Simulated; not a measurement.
Functionals compared on a constructed model of the (111)A surface of zinc-blende GaAs (in the relaxation 2 Ga–O bonds formed; 1 As–O bonds broke), Ga-terminated, 2x2 O adatom at T4 (bottom of the slab: 3 H on 4 bottom sites), in the program (plane waves, PAW). The structure was relaxed with PBE; the other rows are single points on it. Cutoff 420 eV (500 eV for r2SCAN).

Set-up: 36 atoms, 13.5 Å thick at the start with caps and adatoms (thin: gaps and levels are the slab's own); mesh 3x3x1; 0.025 eV smearing; dipole correction on; 8 atoms held, the rest relaxed; symmetry of the start imposed; spin-polarised, no spin-orbit, no U. The slab shows no gap on its mesh. The starting moment vanished. In PBE it is, or lies within 0.01 eV a 1x1 cell of, the lowest of the 2 structures of its composition computed so far; subsurface sites and larger cells were not tried. These notes are the PBE run's. r2SCAN: The program's check for a lower electronic state was not made.

```
functional  work function of the top face (eV)  rough cost of the single point
----------  ----------------------------------  ------------------------------
PBE                                       4.18                               –
r2SCAN                              (withheld)         roughly 17 core-minutes
```

Fill in the missing entries.


- r2SCAN, work function of the top face (eV): 4.11

The program is a code for electronic structure.
